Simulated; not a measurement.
## GaP: energy against strain

GaP (zinc blende, F-43m, 20.865 Å³/atom at rest) under an equal strain ε in the (001) plane with the normal axis free, as in a coherent film. PBE in a plane-wave DFT program (PAW, default set), 420 eV, 10×10×10 Γ-centred mesh, Fermi-Dirac smearing 0.05 eV; ions are relaxed within the symmetry of each cell.

Here s stands for strain and y for E less E0.

| strain (%) | E less E0 (meV/atom) |
|---|---|
| -3.00 | ? |
| -1.50 | 4.07 |
| -1.00 | 1.79 |
| -0.50 | 0.44 |
| 0.00 | 0.00 |
| 0.50 | 0.43 |
| 1.00 | 1.69 |
| 1.50 | 3.78 |

The 7 complete rows are fitted with a parabola, y against s. Least squares gives y = -0.002 - 0.0771·s + 1.7448·s². Residuals (row less fit): 0.031, -0.030, -0.033, 0.002, 0.034, 0.024, -0.028; standard error 0.037 (degrees of freedom: 4). Twice the quadratic coefficient over the volume, 2 × 1.7448 meV × 10⁴ × 0.1602 / 20.865 Å³, is twice the biaxial elastic modulus of this plane = 268 ± 2 GPa.

Question: Predict the withheld y at s = -3.00 from the fit, and compare with the calculation.

Answer: y = -0.002 - 0.0771 × (-3.0) + 1.7448 × (-3.0)² = 15.932 meV/atom. The calculation gives 16.78 meV/atom, 0.848 meV/atom above the prediction (5.1 % of the range of y in the table). The row lies outside the fitted rows, so this is an extrapolation. From the scatter of the fitted rows alone, a prediction at this place has a standard error of 0.141 meV/atom, so the miss is 6.0 times that.

One order more, fitted to all 13 runs of the series, follows each within 0.01, so the miss is the next term of a smooth law. Rows are the converged runs of the series near zero and its far end; series whose fitted rows scatter by over a few per cent of the range, as at a crossing or softening among them, aren't shown in this form. Most that stay on the fit to the last digits aren't either.
